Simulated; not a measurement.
Take CrO2 in the rutile structure (space group P4_2/mnm, No. 136; a = 4.4449 Å, c = 2.9213 Å; ferromagnetic) as the base. Axes: x, y, z lie along a, b, c of the conventional cell.

The values are results of PBE (PAW; 420 eV plane waves; spin-orbit coupling left out), earlier PAW set, not measurements.

Base values:

* **Shortest interatomic distance**: 190.8 pm
* **Pressure**: 0.0 GPa
* **Largest site moment**: 1.75 μB

Now apply this change: the symmetric strain tensor [-0.0039 -0.0009 0.0051; -0.0009 0.0277 0.0017; 0.0051 0.0017 0.0070]; the atoms relax in the strained cell.

Problem. Estimate the effect on the shortest interatomic distance, pressure, largest site moment, energy relative to the base and largest internal atomic displacement.

Solution. The shortest interatomic distance goes up by 1.1 pm, from 190.8 pm to 191.9 pm; the pressure (mean of the normal stresses, compression positive) goes from zero to -6.6 GPa; the largest site moment hardly moves (1.75 μB against 1.78 μB); the energy goes up by 8.3 meV/atom; the largest internal atomic displacement is 0.032 Å.

Without a gap, meshes like the base's 11×11×16 leave anisotropic stresses uncertain by several tenths of a GPa, and small strain energies with them. No phonon test of stability was made. No Hubbard U is applied and the magnetic state is the run's own (CrO2 ferromagnetic); other magnetic orders, which need larger cells, were not tried and can change the gap.
